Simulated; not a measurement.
Starting structure for OH on the 1x1 (111) surface of fcc Al, one in a 2x2 cell, started at the site 'top Al'.

```
CELL_PARAMETERS angstrom
      5.71619     0.00000     0.00000
     -2.85810     4.95037     0.00000
      0.00000     0.00000    26.50000
ATOMIC_POSITIONS crystal
  Al 0.16667 0.33333 0.36842
  Al 0.16667 0.83333 0.36842
  Al 0.66667 0.33333 0.36842
  Al 0.66667 0.83333 0.36842
  Al 0.33333 0.16667 0.45674
  Al 0.33333 0.66667 0.45674
  Al 0.83333 0.16667 0.45674
  Al 0.83333 0.66667 0.45674
  Al 0.00000 0.00000 0.54326
  Al 0.00000 0.50000 0.54326
  Al 0.50000 0.00000 0.54326
  Al 0.50000 0.50000 0.54326
  Al 0.16667 0.33333 0.63158
  Al 0.16667 0.83333 0.63158
  Al 0.66667 0.33333 0.63158
  Al 0.66667 0.83333 0.63158
  O  0.16667 0.33333 0.70328
  H  0.26288 0.33333 0.73347
```

These are PBE (plane waves to 420 eV, PAW) values and carry that method's errors.

Model: 18-atom slab, 7.0 Å thick at the start under the adsorbate (thin: gaps and levels are the slab's own), 6x6x1 mesh, Fermi-Dirac 0.1 eV, dipole correction, 8 atoms held, the rest relaxed; no symmetry held; spin-polarised, no spin-orbit, no U, no dispersion correction. Held atoms (counted from 1): 1, 2, 3, 4, 5, 6, 7, 8.

Q: Which atoms move most when this structure relaxes, how far, and what energy is gained?

A: the energy falls by 0.41 eV. At the end it is bonded to Al. In PBE this state lies 0.07 eV over the lowest of the starts that converged ('bridge Al-Al (span 2.9 Å)'). Moves over a fifth of the largest (Å, atoms counted from 1):

```csv
atom,Δx,Δy,Δz
Al13,-0.01,-0.01,0.44
O17,-0.18,-0.10,0.28
H18,-0.05,0.23,0.08
Al15,-0.01,-0.02,-0.09
Al16,-0.01,-0.01,-0.09
```

Path of the relaxation:

```json
[
 {"step": "1", "E − E_final (eV)": "0.406", "largest force component (eV/Å)": "2.248"},
 {"step": "2", "E − E_final (eV)": "0.173", "largest force component (eV/Å)": "1.739"},
 {"step": "3", "E − E_final (eV)": "0.134", "largest force component (eV/Å)": "2.753"},
 {"step": "4", "E − E_final (eV)": "0.020", "largest force component (eV/Å)": "0.276"},
 {"step": "7", "E − E_final (eV)": "0.001", "largest force component (eV/Å)": "0.064"},
 {"step": "8", "E − E_final (eV)": "0.000", "largest force component (eV/Å)": "0.006"},
 {"step": "9", "E − E_final (eV)": "0.000", "largest force component (eV/Å)": "0.082"},
 {"step": "10", "E − E_final (eV)": "0.000", "largest force component (eV/Å)": "0.014"}
]
```
